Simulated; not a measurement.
Defect migration in rock-salt AgCl: Ag vacancy, charge state -1. Calculation: PBE, PAW (plane waves to 420 eV).

Cell of 64 host sites held at the relaxed PBE lattice; one k-point at (0.250, 0.250, 0.250); Fermi-Dirac width 0.01 eV, spin-restricted; finite-size errors left in. Energies are static. The charge state is imposed; whether it is stable for some Fermi level was not computed. Forms of the defect that were not tried may lie lower.

Barriers: single points on a 2×2×2 k-point mesh shifted by half a step at the bands' geometries.

The only route run: a nearby Ag atom hops onto the vacant site; the atom moves 3.82 Å along (0.01, -0.49, -0.48) of the unit cell; the moving atom starts with neighbours Cl at 2.64, Cl at 2.66, 2 Cl at 2.84, Cl at 2.88, Cl at 3.06 Å and ends with Cl at 2.65, Cl at 2.68, Cl at 2.83, Cl at 2.84, Cl at 2.88, Cl at 3.01 Å. Its barrier is 0.15 eV. The saddle point's order was not checked. The defect has 12 equivalent sites to jump to, 3.97 Å away. Attempt frequency: take 10 THz as a typical guess.

Problem. AgCl is already molten at 800 K, so treat this as a formal extrapolation of the solid. Estimate the defect's diffusion coefficient at that temperature, how far it wanders in 1 s, and how much an error of 0.1 eV in the barrier would matter.

Solution. kT = 0.0689 eV, so each jump happens at Γ = ν exp(−E/kT) = 1.0e13 × exp(−2.18) ≈ 1.1e+12 s⁻¹. For uncorrelated jumps in a cubic host D = z λ² Γ / 6 = 12 × (3.97e-8 cm)² × 1.1e+12 / 6 ≈ 3.5e-03 cm²/s. The root-mean-square distance is √(6Dt) ≈ 0.1 cm. An error of 0.1 eV changes D by a factor exp(0.1/kT) ≈ 4.3, and the distance by its square root. This is the isolated defect's own diffusivity; trapping, its concentration and zero-point motion are left out.
